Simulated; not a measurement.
Cl on the 1x1 (001) (indexed on the two-atom tetragonal cell) surface of TiAl (cut with top plane Al), one in a 2x2 cell: adsorption energies (eV for each) against ½ Cl2(g) (plane waves, PAW). Structures relaxed with PBE; the other functionals are single points on them, with slab and gas at the same level. No dispersion, zero-point or thermal terms. Rows are starts at which the adsorbate stayed; left out, since it moved away, changed or didn't bind there, or the run didn't converge: hollow Al-Al-Al-Al over Ti at depth 1.9 Å.

Set-up: 21 atoms, 7.9 Å thick at the start under the adsorbate (thin: gaps and levels are the slab's own); mesh 5x5x1; 0.1 eV smearing; dipole correction on; 8 atoms held, the rest relaxed; each run with such symmetry as its start has; no spin, no spin-orbit, no U, no dispersion correction.

```csv
site,PBE,RPBE,r2SCAN
top Al,-2.50,-2.39,(withheld)
bridge Al-Al (span 2.8 Å),-2.56,-2.41,(withheld)
```

Fill in the missing entries.


- top Al, r2SCAN: -2.76
- bridge Al-Al (span 2.8 Å), r2SCAN: -2.81

RPBE moves the energies by 0.13 eV on average against PBE and puts 'bridge Al-Al (span 2.8 Å)' lowest, as PBE does. r2SCAN moves the energies by -0.25 eV on average against PBE and puts 'bridge Al-Al (span 2.8 Å)' lowest, as PBE does.

The program is a quantum-chemistry and plane-wave code.
